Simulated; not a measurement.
## Zr, alloy series

The reference is Zr in the hcp (Mg type) structure (space group P6_3/mmc, No. 194; a = 3.231 Å, c = 5.173 Å).

The other end (x = 1) is Hf in the hcp (Mg type) structure (space group P6_3/mmc, No. 194): 22.54 Å³/atom, gap zero.

Hf replaces a fraction x of Zr; each row is one arrangement (x, atoms in the cell, starting space group or random), fully relaxed.

Computed with PBE, PAW, 420 eV (no spin-orbit coupling).

```
Hf fraction x          volume per atom (Å³/atom)
---------------------  -------------------------
0                                         23.388
0.375 (Pmm2, 8 atoms)                     23.071
0.375 (Amm2, 8 atoms)                     23.073
0.625 (Pm, 8 atoms)                            ?
0.667 (C2/m, 6 atoms)                     22.824
1                                         22.536
```

Fit V(x) = (1 − x) V(0) + x V(1) − b x(1 − x) with the ends held (b = 0 is Vegard's rule) to the rows shown and predict the withheld row.

Least squares on the printed values gives b = -0.02 Å³/atom, against 22.856 Å³/atom from the straight line alone (largest residual 0.001 Å³/atom); this predicts 22.859 Å³/atom, and the run gives 22.858 Å³/atom, in agreement.

Each cell is one ordered arrangement of few atoms, which overstates ordering effects compared with a random alloy. No phonon test of stability was made. All final runs are without spin polarisation.
